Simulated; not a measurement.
This concerns the energy change on adding H to slab B from H2 (gas). Reaction: cell B + 1/2 H2 (gas) → cell A. The sign is products less reactants.

Cell A: a slab of TiC (rock salt, Fm-3m) cut along (100), 11 atoms, square cell of 3.06 Å (9.4 Å²), symmetry P4mm within 0.02 Å, 9.9 Å thick under 16 Å of vacuum, in-plane vectors held at the crystal's; planes from bottom to top: TiC × 5 | H, its two faces unlike (dipole correction applied); added, foreign or displaced atoms, above the top plane: H bound to 1 C at 1.13 Å; against B it holds H more, on a cell with two atoms a plane; spin state with PBE: no moments, k-point mesh 10×10×1.
```
CELL_PARAMETERS angstrom
      3.06349     0.00000     0.00000
      0.00000     3.06349     0.00000
      0.00000     0.00000    25.73545
ATOMIC_POSITIONS crystal
  Ti 0.00000 0.00000 0.31381
  C  0.50000 0.50000 0.30867
  C  0.00000 0.00000 0.39432
  Ti 0.50000 0.50000 0.39563
  Ti 0.00000 0.00000 0.47814
  C  0.50000 0.50000 0.47874
  C  0.00000 0.00000 0.56400
  Ti 0.50000 0.50000 0.56056
  Ti 0.00000 0.00000 0.64092
  C  0.50000 0.50000 0.65126
  H  0.50000 0.50000 0.69509
```

Cell B: a slab of TiC (rock salt, Fm-3m) cut along (100), 10 atoms, square cell of 3.06 Å (9.4 Å²), symmetry P4/mmm within 0.02 Å, 8.7 Å thick under 16 Å of vacuum, in-plane vectors held at the crystal's; planes from bottom to top: TiC × 5; all atoms within 0.5 Å of the crystal's sites, in a cell too small to show a reconstruction; spin state with PBE: run without spin, k-point mesh 10×10×1.
```
CELL_PARAMETERS angstrom
      3.06349     0.00000     0.00000
      0.00000     3.06349     0.00000
      0.00000     0.00000    24.66485
ATOMIC_POSITIONS crystal
  Ti 0.00000 0.00000 0.32743
  C  0.50000 0.50000 0.32280
  C  0.00000 0.00000 0.41178
  Ti 0.50000 0.50000 0.41293
  Ti 0.00000 0.00000 0.50000
  C  0.50000 0.50000 0.50000
  C  0.00000 0.00000 0.58822
  Ti 0.50000 0.50000 0.58707
  Ti 0.00000 0.00000 0.67257
  C  0.50000 0.50000 0.67720
```

Reference: an isolated H2 molecule (singlet) in a box of 11 × 11 × 13 Å.

Computed with an electronic-structure code (plane waves, PAW), its PAW set soft_1, cutoff 500 eV. The structures are at rest with PBE, within the held lattices; other levels are single points on them. Neutral cells; Fermi-Dirac smearing of at most 0.05 eV in the solids, energies taken to zero width. The lattices are those relaxed with PBE, so at other levels the solids can be strained. A dispersion term (D3(BJ), or D4 for r2SCAN) was computed beside these levels and is taken off wherever the name lacks it. No zero-point or thermal terms. Cells are local rest points, mostly with their start's symmetry. No correction for cell size. Cell A has symmetry P4mm within 0.02 Å and got no random move, so less symmetric positions, which may lie lower, weren't tried.

**Question.** What value does r2SCAN give?

**Answer.** -0.15 eV, for cell B + 1/2 H2 (gas) → cell A.

The program is a quantum-chemistry and plane-wave code.
